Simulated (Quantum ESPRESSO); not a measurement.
## Input and output of a self-consistent single point for SnO₂ (P4_2/mnm, 6 atoms in the cell) (Quantum ESPRESSO)

Computed with PBEsol, GBRV 1.5 ultrasoft (PBESOL) pseudopotentials (plane waves; Quantum ESPRESSO).

This input was run:

```fortran
&control
  calculation = 'scf'
  prefix = 'pwscf'
  outdir = './work'
  pseudo_dir = './'
  tprnfor = .true.
  tstress = .true.
/
&system
  ibrav = 6
  A = 4.76482000
  C = 3.20750000
  nat = 6
  ntyp = 2
  ecutwfc = 40
  ecutrho = 200
  occupations = 'fixed'
  nbnd = 34
/
&electrons
  conv_thr = 1e-10
  mixing_beta = 0.4
/
ATOMIC_SPECIES
Sn   118.7100  sn_pbesol_v1.4.uspp.F.UPF
O     15.9990  o_pbesol_v1.2.uspp.F.UPF
ATOMIC_POSITIONS angstrom
Sn    2.38241000    2.38241000    1.60375000
Sn    0.00000000    0.00000000    0.00000000
O     0.92451803    3.84030198    1.60375000
O     3.84030198    0.92451803    1.60375000
O     3.30692802    3.30692802    0.00000000
O     1.45789197    1.45789197    0.00000000
K_POINTS automatic
6 6 8  0 0 0
```

The program printed (abridged):

```
     G-vector sticks info
     --------------------
     sticks:   dense  smooth     PW     G-vecs:    dense   smooth      PW
     Sum        1305    1041    325                23459    16841    2881

     bravais-lattice index     =            6
     lattice parameter (alat)  =       9.0042  a.u.
     unit-cell volume          =     491.4239 (a.u.)^3
     number of atoms/cell      =            6
     number of atomic types    =            2
     number of electrons       =        52.00
     number of Kohn-Sham states=           34
     kinetic-energy cutoff     =      40.0000  Ry
     charge density cutoff     =     200.0000  Ry
     scf convergence threshold =      1.0E-10
     mixing beta               =       0.4000
     number of iterations used =            8  plain     mixing
     Exchange-correlation= SLA  PW   PSX  PSC
                           (   1   4  10   8   0   0   0)

     crystal axes: (cart. coord. in units of alat)
               a(1) = (   1.000000   0.000000   0.000000 )
               a(2) = (   0.000000   1.000000   0.000000 )
               a(3) = (   0.000000   0.000000   0.673163 )

     reciprocal axes: (cart. coord. in units 2 pi/alat)
               b(1) = (  1.000000  0.000000  0.000000 )
               b(2) = (  0.000000  1.000000  0.000000 )
               b(3) = (  0.000000  0.000000  1.485525 )

     ./sn_pbesol_v1.4.uspp.F.UPF
     Pseudo is Ultrasoft + core correction, Zval = 14.0
     Using radial grid of  891 points,  6 beta functions with:
     Q(r) pseudized with  8 coefficients,  rinner =    1.350   1.350   1.350
                                                       1.350   1.350

     ./o_pbesol_v1.2.uspp.F.UPF
     Pseudo is Ultrasoft + core correction, Zval =  6.0
     Using radial grid of  737 points,  5 beta functions with:
     Q(r) pseudized with  8 coefficients,  rinner =    0.900   0.900   0.900
                                                       0.900   0.900

     atomic species   valence    mass     pseudopotential
     Sn               14.00   118.71000     Sn( 1.00)
     O                 6.00    15.99900     O ( 1.00)

     16 Sym. Ops., with inversion, found ( 8 have fractional translation)

   Cartesian axes

     site n.     atom                  positions (alat units)
         1        Sn     tau(   1) = (   0.5000000   0.5000000   0.3365814  )
         2        Sn     tau(   2) = (   0.0000000   0.0000000   0.0000000  )
         3        O      tau(   3) = (   0.1940300   0.8059700   0.3365814  )
         4        O      tau(   4) = (   0.8059700   0.1940300   0.3365814  )
         5        O      tau(   5) = (   0.6940300   0.6940300   0.0000000  )
         6        O      tau(   6) = (   0.3059700   0.3059700   0.0000000  )

     number of k points=    50
                       cart. coord. in units 2pi/alat
        k(    1) = (   0.0000000   0.0000000   0.0000000), wk =   0.0069444
        k(    2) = (   0.0000000   0.0000000   0.1856906), wk =   0.0138889
        k(    3) = (   0.0000000   0.0000000   0.3713811), wk =   0.0138889
   [... 47 lines left out ...]

     Dense  grid:    23459 G-vectors     FFT dimensions: (  48,  48,  30)

     Smooth grid:    16841 G-vectors     FFT dimensions: (  40,  40,  30)

     Initial potential from superposition of free atoms

     starting charge      49.9999, renormalised to      52.0000

     Self-consistent Calculation

     iteration #  1     ecut=    40.00 Ry     beta= 0.40
     Davidson diagonalization with overlap
     ethr =  1.00E-02,  avg # of iterations =  3.5

     total energy              =    -446.58982464 Ry
     estimated scf accuracy    <       1.58638119 Ry

     iteration #  2     ecut=    40.00 Ry     beta= 0.40
     Davidson diagonalization with overlap
     ethr =  3.05E-03,  avg # of iterations =  2.0

     total energy              =    -446.89219362 Ry
     estimated scf accuracy    <       0.14182004 Ry

     iteration #  3     ecut=    40.00 Ry     beta= 0.40
     Davidson diagonalization with overlap
     ethr =  2.73E-04,  avg # of iterations =  2.3

     total energy              =    -446.89942504 Ry
     estimated scf accuracy    <       0.02376602 Ry

   [... 6 blocks of this kind left out ...]

     iteration # 10     ecut=    40.00 Ry     beta= 0.40
     Davidson diagonalization with overlap
     ethr =  1.64E-10,  avg # of iterations =  2.0

     total energy              =    -446.90186436 Ry
     estimated scf accuracy    <          5.7E-10 Ry

     iteration # 11     ecut=    40.00 Ry     beta= 0.40
     Davidson diagonalization with overlap
     ethr =  1.10E-12,  avg # of iterations =  5.0

     End of self-consistent calculation

          k = 0.0000 0.0000 0.0000 (  2081 PWs)   bands (ev):

   -11.8811 -11.1408 -10.8961 -10.8711 -10.8711 -10.7965 -10.7508 -10.6662
   -10.6353 -10.6353  -9.6306  -7.7813  -7.7813  -6.0337   0.9779   5.0849
     5.0849   5.2119   6.0659   7.1538   7.2145   7.9039   7.9039   8.4077
     8.4077   9.1727  10.1304  15.0649  15.2554  15.2554  19.3108  19.3917
    21.0122  21.0122

          k = 0.0000 0.0000 0.1857 (  2068 PWs)   bands (ev):

   -11.8102 -11.0583 -11.0090 -11.0090 -10.8686 -10.8087 -10.7448 -10.6667
   -10.6551 -10.6551  -9.5441  -7.5493  -7.5493  -6.1484   0.9681   5.0795
     5.2271   5.2271   6.1247   6.1694   7.0885   7.3345   7.3345   8.4346
     8.4346   9.0439  11.1216  15.3781  15.9063  15.9063  18.3452  20.3268
    20.9556  21.2454

   [... 48 blocks of this kind left out ...]

     highest occupied, lowest unoccupied level (ev):     9.1727   10.1304

!    total energy              =    -446.90186436 Ry
     estimated scf accuracy    <          4.0E-11 Ry

     The total energy is the sum of the following terms:
     one-electron contribution =    -133.55245401 Ry
     hartree contribution      =     106.91101828 Ry
     xc contribution           =    -114.49717181 Ry
     ewald contribution        =    -305.76325682 Ry

     convergence has been achieved in  11 iterations

     Forces acting on atoms (cartesian axes, Ry/au):

     atom    1 type  1   force =     0.00000000    0.00000000    0.00000000
     atom    2 type  1   force =     0.00000000    0.00000000    0.00000000
     atom    3 type  2   force =    -0.00083707    0.00083707   -0.00000000
     atom    4 type  2   force =     0.00083707   -0.00083707   -0.00000000
     atom    5 type  2   force =    -0.00083707   -0.00083707    0.00000000
     atom    6 type  2   force =     0.00083707    0.00083707    0.00000000

     Total force =     0.002368     Total SCF correction =     0.000001

          total   stress  (Ry/bohr**3)                   (kbar)     P=       10.17
   0.00006197   0.00000000   0.00000000            9.12        0.00        0.00
   0.00000000   0.00006197   0.00000000            0.00        9.12        0.00
   0.00000000   0.00000000   0.00008347            0.00        0.00       12.28

   JOB DONE.
```

The run converged in 11 iterations.

The starting cell comes from a database of computed structures (which also holds hypothetical and non-ambient phases and stackings), without a prior relaxation at this level.

Cost on one core of a shared machine: roughly 2 min.
